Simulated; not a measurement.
Adsorption energy and surface dipole of F on the 1x1 (0001) surface of Nb2AlC (cut with top plane Al), one in a 1x1 cell, started at the site 'bridge Al-Al (span 3.1 Å)', worked from the runs' numbers; total energies count from the potentials' own zero.

Computed with PBE (plane waves to 420 eV, PAW).

Set-up: 10 atoms, 13.9 Å thick at the start under the adsorbate; mesh 10x10x1; 0.1 eV smearing; dipole correction on; 4 atoms held, the rest relaxed; start symmetry kept, larger cells not searched; no spin, no spin-orbit, no U, no dispersion correction. At the end it is bonded to Al. In PBE it is, or lies within 0.03 eV of, the lowest of the starts that converged.

| quantity | value |
|---|---|
| slab with the adsorbate | -21136.349 eV |
| clean slab, same cell and mesh | -20326.328 eV |
| reference, ½ F2(g) | -805.593 eV |
| area of the cell | 8.42 Å² |
| change of the step from the bottom to the top vacuum level | 0.795 eV |

### Question
What is the adsorption energy against this reference?

### Answer
E(slab + adsorbate) − E(slab) − E(reference) = -4.43 eV, so in this state the adsorbate is more stable than in the reference, at a coverage of 11.88 a nm².

### Question
What dipole does adsorption add to the slab along the outward normal (Helmholtz relation, ε₀ = 0.005526 e/(V·Å))?

### Answer
p = −ε₀·A·ΔV = -0.037 e·Å = -0.18 D; its negative end points to the vacuum, which raises the vacuum level.
